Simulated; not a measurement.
Start of a relaxation of rock-salt MgO (1 1 1) on 4H silicon carbide (0 0 1) (film strained to the substrate, faces as cut), prepared with a machine-learned potential:

```xyz
25
Lattice="3.0941 0.0000 -0.0037 1.5470 2.6796 -0.0013 -1.1993 -0.6627 32.4486" Properties=species:S:1:pos:R:3 pbc="T T T"
Si    -0.1004     0.0007     1.5668
Si    -0.0120     0.0036     6.6216
Si     1.5112     0.9058     4.0870
Si     3.0837     1.7883     9.1513
C     -0.0395     0.0131     3.4481
C     -0.0110     0.0022     8.5144
C      1.5336     0.8973     5.9819
C      2.9968     1.7915     0.8454
Si    -0.0134     0.0024    11.6846
Si    -0.0218     0.0048    16.7216
Si     1.5309     0.8960    14.2155
Si     3.0562     1.7994    19.2745
C     -0.0164     0.0029    13.5820
C     -0.0348     0.0112    18.6540
C      1.5250     0.8981    16.1218
C      3.0802     1.7889    11.0480
Mg     2.9311     1.8701    21.8655
Mg    -0.1855     0.0952    24.3531
Mg     1.3594     0.9864    26.7606
Mg     2.9287     1.8734    29.1727
Mg    -0.0083     0.0908    31.6643
O      1.3624     0.9883    23.1479
O      2.9064     1.8819    25.5396
O     -0.1822     0.0905    27.9476
O      1.3901     0.9915    30.3243
```

Calculation: PBE (plane waves to 420 eV, PAW). Spin–orbit coupling is left out; the runs are not spin-polarised. Its k-point mesh 9×9×1, Fermi–Dirac width 0.05 eV.

Held fixed: cell quantities a, b, gamma; free forces relaxed under 0.04 eV/Å.

What does it relax into, and how much energy is released?

The energy falls by 0.392 eV, and the end has space group Cm.

```xyz
25
Lattice="3.0936 -0.0003 -0.0548 1.5465 2.6793 -0.0547 -1.7347 -1.0001 32.3659" Properties=species:S:1:pos:R:3 pbc="T T T"
Si    -0.0807     0.0211     1.5642
Si     0.0371     0.0892     6.6264
Si     1.5374     0.9554     4.0584
Si     3.1767     1.9018     9.0858
C     -0.0201     0.0561     3.4605
C      0.0718     0.1091     8.5225
C      1.5725     0.9757     5.9609
C      3.0207     1.8117     0.8113
Si     0.1294     0.1422    11.6903
Si     0.2217     0.1951    16.7529
Si     1.7223     1.0617    14.1864
Si     3.3620     2.0079    19.2385
C      0.1641     0.1621    13.5864
C      0.2566     0.2150    18.6476
C      1.7571     1.0816    16.0885
C      3.2115     1.9217    10.9879
Mg     1.8638     1.1423    21.6312
Mg    -1.1844    -0.6179    24.1502
Mg     0.4077     0.3012    26.5464
Mg     2.0038     1.2230    28.9425
Mg    -0.9372    -0.4735    31.4846
O      0.3398     0.2622    22.9026
O      1.9318     1.1812    25.2978
O     -1.1167    -0.5788    27.8047
O      0.4718     0.3386    30.1995
```
